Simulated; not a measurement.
The parent structure is TaC in the rock salt structure (space group Fm-3m, No. 225; a = 4.463 Å; relaxed with 0.1 eV smearing). Axes: x, y, z lie along the cube axes.

Level of theory: plane-wave PAW DFT at the r2SCAN level (unnamed code 500 eV), no spin-orbit coupling, earlier PAW set.

Base values:

* **Shortest interatomic distance**: 2.231 Å

The change: the cell is compressed by 4.29 % along z with no lateral relaxation; the atoms relax in the strained cell.

Q: What does the calculation give for the energy relative to the base and shortest interatomic distance after the change?

A: The energy goes up by 56 meV/atom; the shortest interatomic distance falls by 0.0957 Å (2.231 Å → 2.136 Å).

Whether these cells are dynamically stable was not tested. The final runs are not spin-polarised. An odd electron count without spin: TaC.
